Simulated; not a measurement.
An input (Kohn–Sham DFT with the PBE-D3(BJ) functional, run with PAW and 420 eV plane waves, no spin-orbit coupling, earlier PAW set):

Input:
```yaml
crystal:
  lattice:
    - [3.5688756865, 0, 0]
    - [-1.7844378432, 3.0907370074, 0]
    - [0, 0, 10.4186358925]
  atoms:
    - { symbol: As, position: [0.6666666667, 0.3333333333, 0.4328672239] }
    - { symbol: As, position: [0.3333333333, 0.6666666667, 0.5671327761] }
    - { symbol: As, position: [0.3333333333, 0.6666666667, 0.9328672239] }
    - { symbol: As, position: [0.6666666667, 0.3333333333, 0.0671327761] }
basis: { ecutwfc: 420, ecutrho_ratio: 4, xc_grid: 2, fft_grid_basis: typed }
kpoints: { mp_grid: { grid: [11, 11, 4] } }
hamiltonian:
  xc: pbe
  dispersion: d3bj
  pseudopotentials: { paw: { folder: ./paw }, kind: paw }
scf: { occupations: { method: fermi_dirac, width: 0.05 }, convergence: { dr2_threshold: 0.0000000004 } }
output: { forces: true, stress: true }
checkpoint: { write: state.ck, write_every: 1000 }
```

**Question.** Which symmetry and how many k-points will the program report, and about how many plane waves at Γ?

**Answer.** Space group P63/mmc (ITA 194) with 24 operations, k-points 48 of 484, and 2237 plane waves at Γ.

No phonon test of stability was made. The cell was made from As in the A7 type structure (space group R-3m, No. 166; layered) by this change: the layers are restacked (two layers a cell, second turned by 180° and shifted by a/√3 the other way, start P6_3/mmc; a/√3 is a third of the long diagonal of a hexagonal layer's cell, and shifts in brackets are in units of the in-plane vectors) and relaxed.
